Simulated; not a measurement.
Response to strain in TaC

Consider TaC in the rock salt structure (space group Fm-3m, No. 225; a = 4.476 Å; relaxed with 0.1 eV smearing). Axes: x, y, z lie along the cube axes.

Strains are applied to the cell and any free atomic positions relax; under biaxial strain the out-of-plane vector relaxes too; under stress the whole cell relaxes.

All numbers come from PBE/PAW, scalar-relativistic without spin-orbit coupling.

Notes on the quantities. energy relative to the base: free energy F; pressure: mean of the normal stresses.

| case | energy relative to the base | pressure | shortest interatomic distance |
|---|---|---|---|
| base | 0 meV/atom | 0.0 GPa | 2.238 Å |
| biaxial strain −0.66 %, plane normal [001] | +2.5 meV/atom | 3.7 GPa | 2.223 Å |
| biaxial strain +1.73 %, plane normal [111] | +12 meV/atom | -6.7 GPa | 2.255 Å |
| biaxial strain +4.61 %, plane normal [111] | +84 meV/atom | -16.3 GPa | 2.284 Å |
| isotropic strain +1.74 % | +29 meV/atom | -15.0 GPa | 2.277 Å |
| isotropic strain +5.07 % | +0.223 eV/atom | -35.1 GPa | 2.351 Å |
| uniaxial strain ε_zz = −4.29 % | +55 meV/atom | 17.1 GPa | 2.142 Å |
| tensor shear ε_xy = −2.13 % | +11 meV/atom | 0.2 GPa | 2.238 Å |
| tensor shear ε_xy = −0.62 % | +1.0 meV/atom | 0.0 GPa | 2.238 Å |
| uniaxial stress, 5 GPa tension along z | +1.3 meV/atom | – | 2.236 Å |

Stability under load was not tested beyond the relaxation. No other phases were tried; the real material may already have changed phase under such loads. All final runs are without spin polarisation. An odd electron count without spin: TaC.
